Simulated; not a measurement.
Start of a relaxation of (Al,In)As alloy cell Al5In3As8 (zinc blende start), prepared with a machine-learned potential:

```xyz
16
Lattice="0.0000 5.9032 5.9032 5.9053 -0.0021 5.9053 5.9032 5.9032 0.0000" Properties=species:S:1:pos:R:3 pbc="T T T"
In     0.0029     0.0347    -0.0347
In     2.9169     2.9487    -0.0347
Al     2.9795    -0.0279     2.9518
Al     5.9390     2.9158     2.9874
Al    -0.0329     2.9845     2.9187
In     2.9169     5.9379     2.9545
Al     2.9795     2.9513     5.9311
Al     5.9034     5.8753     5.9311
As     1.4802     1.4714     1.6410
As     4.5150     4.3398     1.5634
As     4.3441     1.5559     4.3473
As     7.2989     4.5107     4.3473
As     1.4802     4.2622     4.4318
As     4.5926     7.3746     4.4318
As     4.4273     4.4275     7.3789
As     7.2989     7.4591     7.2957
```

Level of theory: PBE (plane waves to 420 eV, PAW). Scalar-relativistic, without spin–orbit coupling. Its k-point mesh 4×4×4, Fermi–Dirac width 0.01 eV.

Held fixed: nothing of the cell; free forces relaxed under 0.03 eV/Å.

What does it relax into, and how much energy is released?

The energy falls by 0.106 eV, and the end has space group R3m, which the start had and the run cannot lower.

```xyz
16
Lattice="0.0000 5.8927 5.8927 5.8982 -0.0056 5.8982 5.8927 5.8927 0.0000" Properties=species:S:1:pos:R:3 pbc="T T T"
In     0.0008     0.0086    -0.0086
In     2.9377     2.9455    -0.0086
Al     2.9494    -0.0030     2.9509
Al     5.9026     2.9364     2.9563
Al    -0.0033     2.9496     2.9431
In     2.9377     5.9013     2.9472
Al     2.9494     2.9418     5.8957
Al     5.8972     5.8896     5.8957
As     1.4732     1.4731     1.6048
As     4.4892     4.3498     1.5429
As     4.3605     1.5326     4.3601
As     7.3064     4.4785     4.3601
As     1.4732     4.2878     4.4196
As     4.5512     7.3658     4.4196
As     4.4229     4.4161     7.3692
As     7.3064     7.4252     7.3068
```
